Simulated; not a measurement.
The parent structure is Mg$_{2}$Si (space group Fm-3m, No. 225; a = 6.3379 Å). Axes: x, y, z lie along the cube axes.

Modification: the cell is stretched by 1.94 % along x with no lateral relaxation; the atoms relax in the strained cell.

Levels (PAW): r2SCAN (500 eV, scalar-relativistic without spin-orbit coupling); HSE06+SOC (420 eV, with spin-orbit coupling).

The geometry is relaxed with r2SCAN.

| Item | Result |
|---|---|
| r2SCAN band gap | 0.41 eV |
| r2SCAN valence-band top at Γ | 0.00, 0.00, -0.09 eV |

With HSE06+SOC at the same geometry, the band gap rises by 0.10 eV to 0.51 eV; the valence-band top at Γ (three highest Kramers pairs, from the VBM) becomes 0.00, -0.02, -0.10 eV (r2SCAN: 0.00, 0.00, -0.09 eV).

Single points use the geometry relaxed with r2SCAN. HSE06 was sampled on its mesh, a few special points and the semilocal edge points, so its gap is an upper bound. The spin-orbit shifts are approximate. Whether these cells are dynamically stable was not tested.
